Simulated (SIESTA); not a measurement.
A self-consistent single point of Cs₂SnI₆ (Fm-3m, 9 atoms in the cell) with SIESTA.

Method of the run: GGA PBEsol, numerical atomic orbitals TZP, PseudoDojo PBEsol standard norm-conserving potentials (rewritten from UPF to PSML) (SIESTA 5.4.2).

```
Cs2SnI6
1.0
    0.00000     5.81436     5.81436
    5.81436     0.00000     5.81436
    5.81436     5.81436     0.00000
Cs Sn I
2 1 6
Direct
  0.25000   0.25000   0.25000
  0.75000   0.75000   0.75000
  0.00000   0.00000   0.00000
  0.24495   0.75505   0.75505
  0.75505   0.24495   0.24495
  0.75505   0.24495   0.75505
  0.24495   0.75505   0.24495
  0.75505   0.75505   0.24495
  0.24495   0.24495   0.75505
```

Reference input (self-consistent single point, DFT, GGA PBEsol, numerical atomic orbitals TZP, PseudoDojo PBEsol standard norm-conserving potentials (rewritten from UPF to PSML)): XC.functional = GGA; XC.authors = PBEsol; potentials = PseudoDojo PBEsol standard; PAO.BasisSize = TZP; PAO.EnergyShift = 0.005 Ry; MeshCutoff = 300 Ry; kgrid.MonkhorstPack = 3 3 3; OccupationFunction = FD; ElectronicTemperature = 10 meV; MaxSCFIterations = 150; SCF.Mixer.Method = Broyden; SCF.Mixer.Weight = 0.1. This run's input differs from it in these lines:

```diff
@@ -36,5 +36,5 @@
 %block kgrid.MonkhorstPack
-    3   0   0  0.0
-    0   3   0  0.0
-    0   0   3  0.0
+    5   0   0  0.0
+    0   5   0  0.0
+    0   0   5  0.0
 %endblock kgrid.MonkhorstPack
```

Output, abridged:

```
        iscf     Eharris(eV)        E_KS(eV)     FreeEng(eV)     dDmax    Ef(eV) dHmax(eV)
   scf:    1    -5527.772579    -5530.745911    -5530.745911  1.691692 -5.355603  7.027236
   scf:    2    -5531.806948    -5531.313502    -5531.313502  0.034388 -5.457230  5.186756
   scf:    3    -5532.055370    -5531.851178    -5531.851178  0.079153 -5.549183  1.022863
   scf:    4    -5531.994980    -5531.936956    -5531.937181  0.039664 -5.592196  0.324922
   scf:    5    -5531.938626    -5531.939565    -5531.940162  0.013371 -5.596831  0.206164
   [... 10 lines left out ...]
   scf:   16    -5531.943642    -5531.943642    -5531.944237  0.000018 -5.601704  0.000414
   scf:   17    -5531.943642    -5531.943642    -5531.944237  0.000014 -5.601704  0.000358
   scf:   18    -5531.943642    -5531.943642    -5531.944237  0.000010 -5.601706  0.000316
   scf:   19    -5531.943642    -5531.943642    -5531.944237  0.000009 -5.601707  0.000280
SCF Convergence by DM+H criterion
max |DM_out - DM_in|         :     0.0000090670
max |H_out - H_in|      (eV) :     0.0002797394
SCF cycle converged after 19 iterations

Using DM_out to compute the final energy and forces

siesta: E_KS(eV) =            -5531.9436

siesta: E_KS - E_eggbox =     -5531.9436

siesta: Atomic forces (eV/Ang):
     1   -0.000002   -0.000002   -0.000002
     2    0.000002    0.000002    0.000002
     3   -0.000000    0.000000   -0.000000
     4   -0.362570   -0.000008   -0.000008
     5    0.362570    0.000008    0.000008
     6   -0.000008   -0.362570   -0.000008
     7    0.000008    0.362570    0.000008
     8   -0.000008   -0.000008   -0.362570
     9    0.000008    0.000008    0.362570
   Tot   -0.000000    0.000000   -0.000000
   Max    0.362570
   Res    0.170917    sqrt( Sum f_i^2 / 3N )
   [... lines left out ...]
siesta: FreeEng =     -5531.944237
siesta: Cell volume =        393.129807 Ang**3
siesta:           3.77503795         12.54002091  kBar
   [... lines left out ...]

mulliken: Qtot =       74.000

Mulliken Atomic Populations:
Atom #   charge [q] valence [e]  Species
     1    -0.052623    9.052623  Cs
     2    -0.052623    9.052623  Cs
     3    -0.585145   14.585145  Sn
     4     0.115065    6.884935  I
     5     0.115065    6.884935  I
     6     0.115065    6.884935  I
     7     0.115065    6.884935  I
     8     0.115065    6.884935  I
     9     0.115065    6.884935  I
 Total    -0.000000
```

The run converged in 19 iterations. Against the reference run the free energy goes down by 1.9 meV/atom, the pressure hardly changes (0.41 to 0.38 GPa) and the largest force goes from 0.389 to 0.363 eV/Å.

The starting cell comes from a database of computed structures (which also holds hypothetical and non-ambient phases and stackings), without a prior relaxation at this level. Its lattice was rescaled by a random factor within 2.5 % of one. Values carry the incompleteness of an atom-centred basis. The Mulliken charges (Sn negative, I positive) have the wrong sign for the bonding: they come from how overlapping, diffuse orbitals share the electrons, and don't show the real charge transfer. The run gives no clean gap (levels at the Fermi energy touch, overlap or are partly filled at this smearing), which alone does not show that the compound is a metal.

Cost on one core of a shared machine: roughly 60 s.
